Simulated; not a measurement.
Consider ZnS in the zinc blende structure (space group F-43m, No. 216; a = 5.443 Å).

Calculations: unnamed code, PBE, PAW, cutoff 420 eV, scalar-relativistic without spin-orbit coupling.

Base values:

The width of the top valence band comes out as 2.63 eV and the lattice parameter a is 5.443 Å.

One thing is altered: every S is replaced by Te; the structure is relaxed again.

**Question.** What happens to the width of the top valence band?

**Answer.** The width of the top valence band drops by 0.20 eV (2.63 eV → 2.43 eV).

**Question.** Predict the new lattice parameter a.

**Answer.** The lattice parameter a goes up by 0.736 Å, from 5.443 Å to 6.179 Å.

With Te present, leaving out spin-orbit coupling can change the band edges. The levels and masses belong to the bands next to the band gap. No phonon test of stability was made.
